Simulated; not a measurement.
Space group Fm-3m (No. 225); a = b = c = 6.289 Å, α = β = γ = 90.00°

| atom | site | symmetry | x | y | z |
|---|---|---|---|---|---|
| Te | 4a | m-3m | 0.0000 | 0.0000 | 0.0000 |
| Sn | 4b | m-3m | 0.5000 | 0.5000 | 0.5000 |
(The calculation used a cell of 2 atoms; values per cell refer to that cell.)

The run noted for one of its cells that the k mesh resolves the field response roughly. At this level the gap is small or closed, and a narrow smearing was used.

Question: This cell was relaxed within its symmetry with the program, PBEsol functional, plane-wave PAW. Can a quasi-harmonic thermal-expansion study be run on it?

Answer: Not as set up; a weak instability or too coarse a mesh can cause this, and the two were not told apart (phonon / k mesh 5×5×5 / 10×10×10, smearing 0.03 eV). The vibrations at or below zero were found in a slightly expanded cell (cell 5), not in the equilibrium cell. The program stopped with this message:

```
vibrations stand at or below zero in cell 5 (0.024 modes a cell, the lowest at -17.6 cm⁻¹): the crystal is at no minimum there, or its k-points are too few: type the crystal that it becomes, another pressure, or a denser kpoints.mp_grid, in a new run
```

Keys are those of the program.
